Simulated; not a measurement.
Consider a 64-atom cell of (Ga,In)As started in the zinc blende structure, site fractions Ga 0.500, In 0.500, short-range order 0.00 among the nearest mixed sites of the first mixed sublattice (0 is random, a negative value favours unlike neighbours), space group P1 at the end. Its start:

```
CELL_PARAMETERS angstrom
     11.94958     0.00002    -0.00025
      0.00002    11.94970     0.00009
     -0.00025     0.00009    11.94967
ATOMIC_POSITIONS crystal
  In 0.49488 0.99476 0.99982
  In 0.75475 0.25426 0.00186
  In 0.75487 0.99201 0.25061
  Ga 0.00661 0.99321 0.00282
  In 0.24768 0.24876 0.00542
  Ga 0.49670 0.50622 0.00262
  Ga 0.75377 0.74756 0.00482
  Ga 0.24761 0.99897 0.25188
  In 0.49178 0.25144 0.25374
  Ga 0.75237 0.50598 0.24781
  Ga 0.49306 0.99675 0.49732
  In 0.74828 0.24827 0.49595
  In 0.75271 0.99505 0.74830
  In 0.00131 0.50536 0.00413
  Ga 0.24665 0.74984 0.99906
  Ga 0.00603 0.25084 0.24861
  Ga 0.24701 0.50154 0.24971
  In 0.49913 0.74786 0.24913
  In 0.00525 0.99555 0.49925
  Ga 0.24915 0.24861 0.49699
  In 0.49498 0.50143 0.49894
  Ga 0.75322 0.75015 0.49622
  Ga 0.24586 0.99298 0.74848
  In 0.49487 0.25183 0.74768
  In 0.74996 0.50665 0.75413
  Ga 0.00228 0.75031 0.24917
  In 0.00629 0.50655 0.49387
  Ga 0.24856 0.75209 0.50027
  In 0.00628 0.24596 0.75067
  Ga 0.25092 0.50562 0.74921
  In 0.49267 0.74999 0.75011
  Ga 0.00538 0.75169 0.75185
  As 0.62389 0.12384 0.12697
  As 0.87891 0.37805 0.13873
  As 0.88527 0.12887 0.36808
  As 0.11920 0.11747 0.13165
  As 0.37284 0.38919 0.12554
  As 0.63007 0.62098 0.11963
  As 0.88372 0.86644 0.11949
  As 0.36639 0.11771 0.38006
  As 0.63009 0.38461 0.36655
  As 0.87231 0.63299 0.36709
  As 0.61665 0.11635 0.61824
  As 0.87762 0.37729 0.62422
  As 0.88419 0.11567 0.88331
  As 0.13123 0.63254 0.13147
  As 0.35947 0.87284 0.12656
  As 0.13229 0.37030 0.36879
  As 0.35971 0.62651 0.37468
  As 0.62301 0.87368 0.38615
  As 0.13898 0.12204 0.62307
  As 0.35953 0.37645 0.62311
  As 0.62910 0.63368 0.61762
  As 0.87928 0.86096 0.62345
  As 0.36467 0.11698 0.86824
  As 0.61627 0.38271 0.88209
  As 0.87878 0.63980 0.87689
  As 0.13064 0.86705 0.36856
  As 0.13135 0.63323 0.62988
  As 0.36706 0.87935 0.61945
  As 0.13202 0.38418 0.87104
  As 0.36745 0.62164 0.88161
  As 0.63096 0.86456 0.88219
  As 0.12617 0.87395 0.87507
```

The mixing enthalpy is taken against the end members in the zinc blende type, relaxed in the same cell and mesh.

The numbers are results of PBE (plane waves to 420 eV, PAW), not measurements. Spin–orbit coupling is left out; PBE gaps are too small against experiment. Its k-point mesh 2×2×2 shifted by 0.5, 0.5, 0.5, Fermi–Dirac width 0.01 eV.

| end member | weight | volume per atom (Å³) | PBE gap (eV) |
|---|---|---|---|
| GaAs | 0.500 | 23.76 | 0.14 |
| InAs | 0.500 | 29.65 | 0.00 |

Problem. Predict the alloy's volume, bond lengths, mixing enthalpy and gap.

Solution. 
- volume per atom = 26.55 Å³
- As–In bonds (within 1.22 times the sum of covalent radii) = 2.655 Å on average, from 2.624 to 2.701 (64)
- As–Ga bonds (within 1.22 times the sum of covalent radii) = 2.517 Å on average, from 2.479 to 2.557 (64)
- mixing enthalpy per site of the mixed sublattice = 36 meV
- departure of the mean lattice parameter from Vegard's line = under 0.15 %, inside the noise of the relaxations
- PBE gap over the mesh and listed points off it = closed or nearly so
